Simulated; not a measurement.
# H interstitial started on O in rutile SnO2

Computed with PBE, PAW (plane waves to 420 eV). The supercell holds 72 host sites (2×2×3 repeats of the unit cell), with a 2×2×2 shifted k-point sampling for the final energies. Site at the start: bound to O, open side. Charged cells carry a point-charge image correction with potential alignment at far atoms. Dielectric constants: PBE linear response of the host. Host gap at this level: 0.68 eV. These values are not converged in cell size to better than tenths of an eV. PBE underestimates the host's gap, which shifts levels and can delocalise carriers. Spin–orbit coupling is left out. Each state is the lowest found from its start.

Formation energies E_f are given with the Fermi level at the valence-band maximum. Chemical conditions: O-rich (Δμ(H) = -1.25 eV, bounded by H2O molecule; only phases computed here count, gases as isolated molecules at 0 K); Sn-rich (Δμ(H) = -0.097 eV, bounded by litharge SnO, H2O molecule; only phases computed here count, gases as isolated molecules at 0 K). Reference phases: H: H2 molecule in a box.

The name describes the start; the neighbours show where the added atom ended.

```tsv
charge	moment (μB)	largest move off a lattice site (Å)	neighbours of the added atom at the end (Å)	image correction with alignment (eV)	E_f, O-rich (eV)	E_f, Sn-rich (eV)
+1	not spin-polarised	0.27	O 1.00, O 2.10	0.18	-0.25	-1.40
0†	quenched	0.27	O 0.99, O 2.09	0.00	–	–
−1†	not spin-polarised	0.27	O 1.00, O 2.08	-0.02	–	–
```

† Not settled in this cell, so no level or formation energy is given (the added electrons fill the host's conduction band, which in a cell this small raises the energy): charge 0: a level filled in part, carriers not clearly localised, level within 0.1 eV of a band edge or past it; charge −1: carriers not clearly localised, level within 0.1 eV of a band edge or past it.

Starting moments that weren't kept: charge 0 began with 1 μB and ended with 0.0.

No other site or start that was run ended lower by more than 0.1 eV.

Flagged in the runs: a host whose relaxation on this sampling wasn't shown to rest, a strain field that reaches the edge of the cell.
